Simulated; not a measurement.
Relaxation of the outer planes of the (322) surface of fcc Ag in its 1x1 cell, outermost plane spacing 0.50 Å in the ideal cut. Only the first two spacings are listed. The relaxation doesn't end there: on this stepped surface the fourth spacing shrinks and the fifth widens, both by more than the first changes.

Level of theory: PBE (plane waves to 420 eV, PAW).

Slab: 21 atoms, 10.1 Å thick at the start (thin: gaps and levels are the slab's own); k 13x3x1, smearing 0.1 eV, dipole-corrected; all atoms relaxed; held to the start's symmetry, so lower structures may exist; no spin, no spin-orbit, no U.

```csv
plane,atoms,bulk spacing to the next (Å),relaxed spacing (Å),change (%),rumpling (Å)
1,Ag,0.503,0.423,-15.9,0.00
2,Ag,0.503,0.504,0.2,0.00
```
